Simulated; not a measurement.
## MgF2, response to strain

Take MgF₂ in the rutile structure (space group P4_2/mnm, No. 136) as the base.

```xyz
6
Lattice="4.6984 0.0000 0.0000 0.0000 4.6984 0.0000 0.0000 0.0000 3.0928" Properties=species:S:1:pos:R:3 pbc="T T T"
Mg     0.0000     0.0000     0.0000
Mg     2.3492     2.3492     1.5464
F      1.4263     1.4263     0.0000
F      3.7755     0.9229     1.5464
F      0.9229     3.7755     1.5464
F      3.2721     3.2721     0.0000
```

Cartesian axes are those of the cell as printed.

Strains are applied to the cell and any free atomic positions relax; under biaxial strain the out-of-plane vector relaxes too; under stress the whole cell relaxes.

All numbers come from plane-wave PAW DFT at the PBE level (unnamed code 420 eV), no spin-orbit coupling.

Notes on the quantities. energy relative to the base: free energy F.

```tsv
variant	space group	volume per atom	energy relative to the base
base	P4_2/mnm (No. 136)	11.38 Å³	0 meV/atom
biaxial strain −0.51 %, plane normal [001], relaxed out of plane	P4_2/mnm (No. 136)	11.30 Å³	–
isotropic strain −5.62 %	P4_2/mnm (No. 136)	9.57 Å³	+113 meV/atom
isotropic strain −3.51 %	P4_2/mnm (No. 136)	10.22 Å³	+41 meV/atom
uniaxial strain ε_zz = +2.60 %	P4_2/mnm (No. 136)	11.67 Å³	+4.3 meV/atom
uniaxial strain ε_zz = +3.00 %	P4_2/mnm (No. 136)	11.72 Å³	+5.6 meV/atom
uniaxial stress, 0.5 GPa compression along z	P4_2/mnm (No. 136)	11.36 Å³	+0.1 meV/atom
uniaxial stress, 5 GPa compression along x	Pnnm (No. 58)	11.11 Å³	+13 meV/atom
tensor shear ε_yz = +0.47 %	P2_1/c (No. 14)	11.38 Å³	+0.2 meV/atom
```

Beyond what the load breaks, stability against distortions was not tested.
